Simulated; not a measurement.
RuIn₃ (P4₂/mnm, No. 136, 16 atoms in the cell; start mp-672326)

Level of theory: LDA (PAW).

Numerical settings: plane-wave cutoff 520 eV, 6×6×6 k mesh, Fermi–Dirac smearing 0.01 eV, no spin polarisation, scalar-relativistic PAW data made under PBE.

Cell (relaxed with PBEsol):

```yaml
crystal:
  lattice:
    - [6.98260, 0.00000, 0.00000]
    - [0.00000, 6.98260, 0.00000]
    - [0.00000, 0.00000, 7.23438]
  atoms:
    - { symbol: In, position: [0.50000, 0.50000, 0.25000] }
    - { symbol: In, position: [0.50000, 0.50000, 0.75000] }
    - { symbol: In, position: [0.00000, 0.00000, 0.75000] }
    - { symbol: In, position: [0.00000, 0.00000, 0.25000] }
    - { symbol: In, position: [0.84373, 0.65626, 0.98737] }
    - { symbol: In, position: [0.65626, 0.15627, 0.01263] }
    - { symbol: In, position: [0.15627, 0.34374, 0.98737] }
    - { symbol: In, position: [0.34374, 0.84373, 0.01263] }
    - { symbol: In, position: [0.65627, 0.15626, 0.48737] }
    - { symbol: In, position: [0.84374, 0.65627, 0.51263] }
    - { symbol: In, position: [0.34373, 0.84374, 0.48737] }
    - { symbol: In, position: [0.15626, 0.34373, 0.51263] }
    - { symbol: Ru, position: [0.34611, 0.15389, 0.25000] }
    - { symbol: Ru, position: [0.15389, 0.65389, 0.75000] }
    - { symbol: Ru, position: [0.65389, 0.84611, 0.25000] }
    - { symbol: Ru, position: [0.84611, 0.34611, 0.75000] }
```

For RuIn₃ (P4₂/mnm, No. 136, 16 atoms in the cell; start mp-672326), the band gap is 0.18 eV and the smallest direct gap on the k points sampled is 0.58 eV. The direct gap at Γ comes out as 1.00 eV.

Note: cell and atoms aren't relaxed at this level (largest force component 0.05 eV/Å, pressure -2.8 GPa).

Spin–orbit coupling is not included.

Computed values are for the static lattice.

Cost on a shared machine: roughly 15 core-minutes.

A start named mp-… is a Materials Project structure, which need not be a measured phase.
